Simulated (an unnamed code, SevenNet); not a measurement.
## How the lattice parameter a of PbI2 (R-3m, No. 166) moves with the method

No measured value is used here.

| level (code) | value (Å) |
|---|---|
| SevenNet-l3i5 | 4.679 |
| LDA (unnamed code) | (withheld) |
| PBE (unnamed code) | 4.674 |
| PBEsol (unnamed code) | 4.542 |
| PBE-D3(BJ) (unnamed code) | (withheld) |
| r²SCAN (unnamed code) | 4.630 |
| r²SCAN+rVV10 (unnamed code) | 4.561 |

Question: Some entries are withheld; supply them.

Answer: 
- LDA (unnamed code), value (Å): 4.465
- PBE-D3(BJ) (unnamed code), value (Å): 4.556

Density-functional levels without +SOC have no spin–orbit coupling. LDA: LDA has no dispersion term either, though it tends to give short spacings of layers, chains or molecules. PBE, r²SCAN: for a layered or molecular solid the relaxed cell lies over 5 % above the published volume, where the minimum can be shallow. PBE, PBEsol, r²SCAN: the cell comes from a level without a dispersion term, which matters for the spacing of layers, chains or molecules. Cutoffs differ between the levels. The unnamed code's density-functional and Hartree–Fock values are scalar-relativistic unless marked +SOC, with PAW data made under PBE.

Machine-learned potentials (SevenNet-l3i5) are trained on DFT data: a solid inside that data is no test of them.
